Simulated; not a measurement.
SrO: response to strain and stress

The parent structure is SrO in the rock salt structure (space group Fm-3m, No. 225; a = 5.195 Å). Axes: x, y, z lie along the cube axes.

Strains are applied to the cell and any free atomic positions relax; under stress the whole cell relaxes.

Calculations: PBE, no spin-orbit coupling.

Candidates:
(a) uniaxial stress, 8 GPa compression along z
(b) isotropic strain +1.63 %
(c) uniaxial stress, 1 GPa tension along z
(d) uniaxial stress, 5 GPa compression along z

For the base:

The smallest direct gap is 3.42 eV.

### Question
Order them by smallest direct gap, lowest first.

### Answer
(a) uniaxial stress, 8 GPa compression along z (3.31 eV), (d) uniaxial stress, 5 GPa compression along z (3.35 eV), (c) uniaxial stress, 1 GPa tension along z (3.41 eV), (b) isotropic strain +1.63 % (3.46 eV)

Stability under load was not tested beyond the relaxation.
